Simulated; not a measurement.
Take FeSi (space group P2_13, No. 198; a = 4.448 Å; non-magnetic) as the base. Axes: x, y, z lie along the cube axes.

Computed with PBE, PAW, 420 eV (no spin-orbit coupling).

One thing is altered: strain tensor (xx, yy, zz, yz, xz, xy) = (−0.65, −1.72, +0.70, +1.04, +0.34, +0.39) %; the atoms relax in the strained cell.

### Question
What does the calculation give for the stress, energy relative to the base and largest internal atomic displacement after the change?

### Answer
The stress (xx, yy, zz, yz, xz, xy; compression positive) is (4.16, 7.15, 0.84, -3.26, -1.02, -1.24) GPa; the energy goes up by 7.7 meV/atom; the largest internal atomic displacement amounts to 0.011 Å.

Whether these cells are dynamically stable was not tested. Seeded moments were not kept for the base. All final runs are without spin polarisation.
